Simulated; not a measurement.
The parent structure is Lu in the hcp (Mg type) structure (space group P6_3/mmc, No. 194; relaxed with 0.1 eV smearing).

```
Lu
1.0
    3.50616     0.00000     0.00000
   -1.75308     3.03643     0.00000
    0.00000     0.00000     5.48202
Lu
2
Direct
  0.66667   0.33333   0.75000
  0.33333   0.66667   0.25000
```

Cartesian axes are those of the cell as printed.

The values are results of PBE (PAW, scalar-relativistic without spin-orbit coupling), not measurements.

For the base:

Shortest interatomic distance: 3.407 Å

Perturbation: a pure shear with ε_xz = ε_zx = 0.0200, atoms relaxed at fixed cell.

Question: How does this affect the energy relative to the base, stress and shortest interatomic distance?

Answer: The energy increases by 4.5 meV/atom; the stress (xx, yy, zz, yz, xz, xy; compression positive) amounts to (0.0, 0.0, 0.1, 0.0, -1.2, 0.0) GPa; the shortest interatomic distance shrinks by 0.053 Å (3.407 Å → 3.354 Å).

The cells carry an imposed strain or load. No phonon test of stability was made.
